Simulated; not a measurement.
BP: response to strain

Take BP in the zinc blende structure (space group F-43m, No. 216) as the base.

```xyz
2
Lattice="0.0000 2.2741 2.2741 2.2741 0.0000 2.2741 2.2741 2.2741 0.0000" Properties=species:S:1:pos:R:3 pbc="T T T"
P      3.4112     3.4112     3.4112
B      0.0000     0.0000     0.0000
```

Cartesian axes are those of the cell as printed.

Strains are applied to the cell and any free atomic positions relax; under biaxial strain the out-of-plane vector relaxes too.

Level of theory: PBE, PAW, cutoff 420 eV, no SOC, earlier PAW set.

Notes on the quantities. pressure: mean of the normal stresses, compression positive; energy relative to the base: free energy F.

| case | shortest interatomic distance | pressure | gap character | out-of-plane strain | energy relative to the base |
|---|---|---|---|---|---|
| base | 1.969 Å | 0.0 kbar | indirect, Γ → Γ–X (83 % along) | – | 0 meV/atom |
| biaxial strain −1.02 %, plane normal [001], relaxed out of plane | 1.959 Å | 26.9 kbar | indirect, Γ → k = (0.417, 0.417, 0) in the run's primitive reciprocal basis | +0.44 % | +3.0 meV/atom |
| biaxial strain +0.57 %, plane normal [001], relaxed out of plane | ___ | -14.2 kbar | indirect, Γ → k = (0, 0, 0.417) in the run's primitive reciprocal basis | -0.25 % | ___ |
| biaxial strain +2.36 %, plane normal [001], relaxed out of plane | 1.994 Å | -55.1 kbar | indirect, Γ → k = (0, 0, 0.417) in the run's primitive reciprocal basis | -1.02 % | +15 meV/atom |
| biaxial strain +2.18 %, plane normal [110], relaxed out of plane | 1.983 Å | -57.4 kbar | indirect, Γ → k = (0.417, 0, 0.417) in the run's primitive reciprocal basis | -0.46 % | +14 meV/atom |
| biaxial strain −1.76 %, plane normal [111], relaxed out of plane | 1.943 Å | ___ | indirect, Γ → F–Γ (17 % along) | +0.35 % | +10 meV/atom |
| biaxial strain +1.02 %, plane normal [111], relaxed out of plane | 1.971 Å | -28.6 kbar | indirect, Γ → F–Γ (17 % along) | -0.19 % | ___ |
| biaxial strain +4.10 %, plane normal [111], relaxed out of plane | 1.972 Å | -100.5 kbar | indirect, Γ → F–Γ (11 % along) | -0.70 % | +49 meV/atom |
| isotropic strain +3.28 % | 2.034 Å | -130.1 kbar | indirect, Γ → Γ–X (83 % along) | – | +53 meV/atom |
| uniaxial strain ε_xx = +5.50 % | 2.006 Å | -78.4 kbar | indirect, Γ → k = (0.417, 0, 0.417) in the run's primitive reciprocal basis | – | +36 meV/atom |

Q: Fill in the withheld entries from the trend.

A: 
- biaxial strain +0.57 %, plane normal [001], relaxed out of plane, shortest interatomic distance: 1.975 Å
- biaxial strain +0.57 %, plane normal [001], relaxed out of plane, energy relative to the base: +0.9 meV/atom
- biaxial strain −1.76 %, plane normal [111], relaxed out of plane, pressure: 55.5 kbar
- biaxial strain +1.02 %, plane normal [111], relaxed out of plane, energy relative to the base: +3.3 meV/atom

A biaxial case was relaxed in a doubled cell and then solved in the primitive one. No phonon test of stability was made. k-point labels follow each cell's own Brillouin zone.
